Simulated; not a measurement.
A geometry from early in the relaxation of Pt on the 1x1 (0001) surface of corundum (cut with top plane Al), one in a 1x1 cell, started at the site 'top O'.

Host crystal: corundum, with a band gap (PBE, scalar-relativistic without spin-orbit coupling).

```xyz
21
Lattice="4.8088 0.0000 0.0000 -2.4044 4.1645 0.0000 0.0000 0.0000 27.5000" Properties=species:S:1:pos:R:3 pbc="T T T"
Al     2.4044     1.3882    10.3794
O      1.5165     2.8397    10.4714
O     -0.8131     4.0580    10.4714
O     -0.7034     1.4313    10.4714
Al     0.0000     0.0000    11.3378
Al     0.0000     2.7763    11.6260
O      0.7586     1.2920    12.6382
O     -1.6648     2.8615    12.6382
O      3.3105     0.0110    12.6382
Al     2.4027     1.3889    13.5452
Al     0.0029    -0.0008    13.9526
O      3.8932     1.3595    14.8654
O      1.6568     2.6989    14.8566
O      1.6498     0.0971    14.8618
Al    -0.0099     2.7646    15.8638
Al     2.3950     1.4022    16.1606
O      0.6985     4.1212    17.0235
O      0.8101     1.5031    17.0211
O     -1.5105     2.7153    17.0194
Al     0.0129     0.0034    17.3181
Pt     0.7126     4.0991    19.1113
```

Slab: 21 atoms, 6.7 Å thick at the start under the adsorbate (thin: gaps and levels are the slab's own); k 6x6x1, smearing 0.01 eV, dipole-corrected; one frame; no symmetry held; spin-polarised, no spin-orbit, no U, no dispersion correction.

Task: Which of the free atoms feel forces over three tenths of the largest in PBE, and what are they? Held atoms (counted from 1): 1, 2, 3, 4, 5, 6, 7, 8, 9.

Result: 

```json
[
 {"atom": "Al20", "Fx (eV/Å)": "1.01", "Fy": "0.05", "Fz": "1.57"},
 {"atom": "Al16", "Fx (eV/Å)": "-0.36", "Fy": "0.65", "Fz": "-0.51"},
 {"atom": "Al15", "Fx (eV/Å)": "-0.34", "Fy": "-0.56", "Fz": "-0.49"},
 {"atom": "Pt21", "Fx (eV/Å)": "0.20", "Fy": "-0.05", "Fz": "-0.64"},
 {"atom": "O17", "Fx (eV/Å)": "-0.55", "Fy": "0.01", "Fz": "0.37"}
]
```
